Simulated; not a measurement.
The parent structure is MgTe in the zinc blende structure (space group F-43m, No. 216; a = 6.439 Å). Axes: x, y, z lie along the cube axes.

Calculations: unnamed code, PBEsol, PAW, cutoff 420 eV, no spin-orbit coupling.

For the base:

```
Property                            Result
---------------------  -------------------
Valence-band top at Γ  0.00, 0.00, 0.00 eV
```

Modification: tensile biaxial strain of 3.00 % in the plane normal to [001], as in epitaxy on a mismatched substrate; the out-of-plane cell vector and the atoms relax.

Problem. Estimate the effect on the valence-band top at Γ, hole mass and in-plane stress.

Solution. The valence-band top at Γ (three highest levels, from the VBM) becomes 0.00, -0.18, -0.18 eV (base: 0.00, 0.00, 0.00 eV); the hole mass comes out as 0.19 mₑ out of plane, 0.83 mₑ in plane (at Γ); the mean in-plane stress (compression positive) is -0.9 GPa.

Spin-orbit coupling, missing from the scalar runs, can matter with Te. The levels and masses belong to the bands next to the band gap. Effective masses come from finite differences of ±0.01 Å⁻¹. No phonon test of stability was made.
